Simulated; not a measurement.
A calculation on CoGe (C2/m, No. 12, 8 atoms in the cell; start mp-21237) returned equilibrium volume per atom 13.39 Å³/atom, formation enthalpy -0.205 eV/atom.

Q: Which level of theory produced these numbers?
(A) PBE-D3(BJ)
(B) r²SCAN+rVV10
(C) r²SCAN
(D) PBE

A: D, PBE

The others give: r²SCAN 12.96 Å³/atom, -0.061 eV/atom; PBE-D3(BJ) 12.93 Å³/atom, -0.272 eV/atom; r²SCAN+rVV10 12.84 Å³/atom, -0.085 eV/atom.

Unless a cell is named, each level is at its own relaxed cell (PBE 13.39, PBE-D3(BJ) 12.93, r²SCAN 12.96, r²SCAN+rVV10 12.84 Å³/atom).

The crystal itself was run without spin with r²SCAN, PBE-D3(BJ), r²SCAN+rVV10, PBE; a magnetic state was not tried in these runs.

Caveats: the relaxation could not lower the start's symmetry, so the cell can be a saddle point above a distorted one (r²SCAN, PBE-D3(BJ), r²SCAN+rVV10, PBE). The program's density-functional and Hartree–Fock values are scalar-relativistic unless marked +SOC, with PAW data made under PBE.

A start named mp-… is a Materials Project structure, which need not be a measured phase.
